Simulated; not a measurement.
Take BP in the zinc blende structure (space group F-43m, No. 216; a = 4.548 Å) as the base. Axes: x, y, z lie along the cube axes.

Level of theory: PBE, without spin-orbit coupling.

For the base:

| Item | Result |
|---|---|
| Pressure | 0.1 kbar |

Perturbation: compressive biaxial strain of 1.50 % in the plane normal to [001], as in epitaxy on a mismatched substrate; the out-of-plane cell vector and the atoms relax.

**Question.** What does the calculation give for the ratio −ε⊥/ε∥ and pressure after the change?

**Answer.** The ratio −ε⊥/ε∥ is 0.43; the pressure (mean of the normal stresses, compression positive) grows by 40.16 kbar, from 0.1 kbar to 40.2 kbar.

Whether these cells are dynamically stable was not tested.
